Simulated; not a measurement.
How far PBE and r2SCAN part for Cu, biaxial strain +1.64 %, plane normal [110], relaxed out of plane

Base system: Cu in the fcc (Cu type) structure (space group Fm-3m, No. 225; a = 3.629 Å; relaxed with 0.1 eV smearing). Axes: x, y, z lie along the cube axes.

(Cell as relaxed with PBE.)

Levels (PAW, earlier PAW set): PBE (420 eV, without spin-orbit coupling); r2SCAN (500 eV, no SOC).

Each level relaxes its own structure.

```csv
base,PBE,r2SCAN
volume per atom,11.95 Å³,11.46 Å³
lattice parameter a,3.629 Å,3.579 Å
band gap,zero,zero
```

The change: tensile biaxial strain of 1.64 % in the plane normal to [110], as in epitaxy on a mismatched substrate; the out-of-plane cell vector and the atoms relax.

| quantity | PBE | r2SCAN |
|---|---|---|
| mean in-plane stress (compression positive) | -3.9 GPa | ? |
| energy relative to the base (free energy F) | +4.7 meV/atom | ? |
| out-of-plane strain | -1.23 % | ? |
| shortest interatomic distance | 2.535 Å | ? |

**Question.** Given the PBE results, estimate those of r2SCAN.

**Answer.** 
- mean in-plane stress (compression positive), r2SCAN: -4.5 GPa
- energy relative to the base (free energy F), r2SCAN: +5.3 meV/atom
- out-of-plane strain, r2SCAN: -1.23 %
- shortest interatomic distance, r2SCAN: 2.500 Å

PBE's in-plane stress lies 0.6 GPa above r2SCAN's; PBE's energy relative to the base lies 0.6 meV/atom below r2SCAN's; PBE's shortest interatomic distance lies 0.035 Å above r2SCAN's (1.4 %); the two agree on the out-of-plane strain. Neither level is exact; r2SCAN is the comparison here, not a measurement.

A biaxial case was relaxed in a doubled cell and then solved in the primitive one. No phonon test of stability was made. The final runs are not spin-polarised.
